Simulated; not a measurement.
The starting structures come from a database of crystals and need not be the phases stable at ambient conditions.

Input:

```xyz
12
Lattice="5.1753 0.0000 0.0000 0.0000 5.1753 0.0000 0.0000 0.0000 5.1753" Properties=species:S:1:pos:R:3 pbc="T T T"
Sn     0.0000     2.5876     2.5876
Sn     2.5876     2.5876     0.0000
Sn     2.5876     0.0000     2.5876
Sn     0.0000     0.0000     0.0000
O      3.4214     4.3415     4.3415
O      1.7539     0.8337     0.8337
O      4.3415     0.8337     1.7539
O      0.8337     4.3415     3.4214
O      0.8337     3.4214     0.8337
O      4.3415     1.7539     4.3415
O      1.7539     1.7539     3.4214
O      3.4214     3.4214     1.7539
```

Space group of this cell: Pa-3. The cell is taken as given; by r2SCAN its mean pressure is -9.0 GPa.

Level of theory: r2SCAN (plane waves, PAW).

The current runs along the normal of the first two printed vectors; no spin-orbit coupling. Scaled by the factor s: both lengths across the current (ions clamped). Meshes 6×6×6 and 6×6 across the current in all rows.

```
s     mean pressure (GPa)  slowest mid-gap decay constant κ (1/Å)
----  -------------------  --------------------------------------
0.98                 -0.6                                       ?
1.00                 -9.0                                   0.115
1.02                -15.7                                   0.078
```

**Question.** Take the slope of the slowest mid-gap decay constant κ against ln s from the two given rows, extrapolate to s = 0.98, and say what the run there gives.

**Answer.** Slope = (0.078 − 0.115) / ln 1.02 = -1.87 1/Å. The line gives 0.115 + (-1.87) × ln 0.98 = 0.153 1/Å. The run gives 0.152 1/Å, 0.001 1/Å under the line, 2 % of the predicted step.
